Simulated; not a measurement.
KCl: pressure series

Take KCl in the rock salt structure (space group Fm-3m, No. 225; a = 6.243 Å) as the base.

Cell and atoms are relaxed at each pressure.

All numbers come from Kohn–Sham DFT with the PBEsol functional, run with PAW and 420 eV plane waves, scalar-relativistic without spin-orbit coupling.

Computed cases, in order: pressure −2 GPa; pressure −1 GPa; 0 GPa (base); pressure 0.3 GPa; pressure 0.7 GPa; pressure 1.5 GPa; pressure 3 GPa; pressure 5 GPa; pressure 7.5 GPa; pressure 10 GPa.

**Question.** Between which two neighbouring cases does the gap turn between direct and indirect?

**Answer.** Between pressure 5 GPa (5.74 eV, direct at Γ) and pressure 7.5 GPa (5.96 eV, indirect, Γ → X). The whole series: pressure −2 GPa: 4.63 eV, direct at Γ; pressure −1 GPa: 4.90 eV, direct at Γ; 0 GPa (base): 5.10 eV, direct at Γ; pressure 0.3 GPa: 5.15 eV, direct at Γ; pressure 0.7 GPa: 5.22 eV, direct at Γ; pressure 1.5 GPa: 5.34 eV, direct at Γ; pressure 3 GPa: 5.53 eV, direct at Γ; pressure 5 GPa: 5.74 eV, direct at Γ; pressure 7.5 GPa: 5.96 eV, indirect, Γ → X; pressure 10 GPa: 5.85 eV, indirect, Γ → X.

Load acts through the strain it causes; cell and atoms are relaxed under it. Whether these cells are dynamically stable was not tested. No other phases were tried under pressure: real KCl changes to the CsCl structure within this pressure range, so the rock salt cells at 3 GPa and above are hypothetical, and so is the turn of the gap.
